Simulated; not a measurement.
```yaml
crystal:
  lattice:
    - [4.70726, 0.00000, 0.00000]
    - [-2.35363, 4.07661, 0.00000]
    - [0.00000, 0.00000, 30.71984]
  atoms:
    - { symbol: Sn, position: [0.00000, 0.00000, 0.99966] }
    - { symbol: Sn, position: [0.00000, 0.00000, 0.09409] }
    - { symbol: Sn, position: [0.33333, 0.66667, 0.12525] }
    - { symbol: Sn, position: [0.33333, 0.66667, 0.21889] }
    - { symbol: Sn, position: [0.66667, 0.33333, 0.25001] }
    - { symbol: Sn, position: [0.66667, 0.33333, 0.34374] }
    - { symbol: Sn, position: [0.00000, 0.00000, 0.37486] }
    - { symbol: Sn, position: [0.00000, 0.00000, 0.46850] }
    - { symbol: Sn, position: [0.33333, 0.66667, 0.49966] }
    - { symbol: Sn, position: [0.33333, 0.66667, 0.59409] }
    - { symbol: Sn, position: [0.00000, 0.00000, 0.62525] }
    - { symbol: Sn, position: [0.00000, 0.00000, 0.71889] }
    - { symbol: Sn, position: [0.66667, 0.33333, 0.75001] }
    - { symbol: Sn, position: [0.66667, 0.33333, 0.84374] }
    - { symbol: Sn, position: [0.33333, 0.66667, 0.87486] }
    - { symbol: Sn, position: [0.33333, 0.66667, 0.96850] }
```

Level of theory: PBE (plane waves to 420 eV, PAW). No spin–orbit coupling. Its k-point mesh 12×12×2, Fermi–Dirac width 0.01 eV.

This stack holds a planar fault. Which, and at what energy?

2 × twin boundary in 3C of Sn, layers hccchccc; about 29 mJ/m² each.
